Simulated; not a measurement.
System: cubic perovskite RbZnF3. Method: HSE06 (PAW).

The input as run:

Input:
```yaml
crystal:
  lattice:
    - [4.15951566, 0.0, 0.0]
    - [0.0, 4.15951566, 0.0]
    - [0.0, 0.0, 4.15951566]
  atoms:
    - { symbol: Rb, position: [0.0, 0.0, 0.0] }
    - { symbol: Zn, position: [0.5, 0.5, 0.5] }
    - { symbol: F, position: [0.5, 0.0, 0.5] }
    - { symbol: F, position: [0.0, 0.5, 0.5] }
    - { symbol: F, position: [0.5, 0.5, 0.0] }
basis:
  ecutwfc: 460
  ecutrho_ratio: 4
  xc_grid: 2
kpoints:
  mp_grid: { grid: [6, 6, 6] }
hamiltonian:
  xc: hse06
  dispersion: none
  pseudopotentials: { kind: paw }
scf:
  occupations: { method: fermi_dirac, width: 0.01 }
  convergence: { dr2_threshold: 0.0000000005 }
output:
  forces: true
  stress: true
  eigenvalues: true
```

**Question.** How many irreducible k-points, plane waves at Γ does the program set up, and what pressure does the run end with?

**Answer.** 20 irreducible k-points, 1575 plane waves at Γ; P = -1.07 GPa, so the cell is stretched on average and its volume would shrink at this level.

The run printed, among other lines:

```
WARN output.stress: scf.exx.energy_threshold = 1e-6 eV is looser than the 5e-8 eV advised for a stress under a hybrid functional (1e-8 eV for each atom of the …
Crystal: 5 atoms, lattice volume = 71.966 Å³
Basis set: ecut = 460 eV, 1575 PW (Γ), exchange–correlation on 60×60×60 points (8 copies of the dense FFT grid, shifted against one another)
Bands: 26, of which v1, the nominal top of the filled ones, is band 21 counted from 1 (20 counted from 0)
Symmetry: 48 space group operations
Space group: Pm-3m (ITA 221), of the structure as read, at distance tolerance 4.2e-5 Å
k-points: 20 of 216
SCF iter   1: F=—  HF=-9015.762845 eV  |F-HF|=—  |Δ(HF+E_count)|=         —  Δρ=1.56e-3  dr2=1.05e-3
SCF iter   2: F=-9015.762704 eV  HF=-9015.762742 eV  |F-HF|=3.77e-5  |Δ(HF+E_count)|=   1.03e-4  Δρ=5.72e-4  dr2=8.10e-5
Crystal: 5 atoms, lattice volume = 71.966 Å³
Initial density: handed on by an earlier stage of this run
  ...
Crystal: 5 atoms, lattice volume = 71.966 Å³
SCF iter   5: F=—  HF=-9017.906868 eV  |F-HF|=—  |Δ(HF+E_count)|=   4.23e-8  Δρ=4.16e-6  dr2=5.87e-9
SCF iter   6: F=-9017.906868 eV  HF=-9017.906868 eV  |F-HF|=4.00e-11  |Δ(HF+E_count)|=   1.94e-9  Δρ=5.09e-7  dr2=1.59e-10
SCF 3 converged in 6 iterations: F = -9017.906868 eV  dr2 = 1.59e-10
Free energy (F): -9017.906868 eV
Internal energy: -9017.906868 eV  (E = F + TS)
E sigma→0 (E₀):  -9017.906868 eV
Fermi energy:    5.298174 eV
--- Forces (eV/Å), atoms counted from 1 ---
  atom   1  Rb    -0.00000000     0.00000000    -0.00000000
  atom   2  Zn     0.00000000    -0.00000000    -0.00000000
  atom   3  F     -0.00000000    -0.00000000     0.00000000
  atom   4  F      0.00000000    -0.00000000     0.00000000
  atom   5  F      0.00000000    -0.00000000    -0.00000000
--- Stress (GPa, compression-positive) ---
       -1.070945      -0.000000       0.000000
       -0.000000      -1.070945       0.000000
        0.000000       0.000000      -1.070945
  P = ⅓ Tr σ = -1.0709 GPa (-10.709 kbar)
```

The cell is one volume of an energy–volume scan, off the minimum.

The PAW data were made under PBE.

The program is an electronic-structure code.
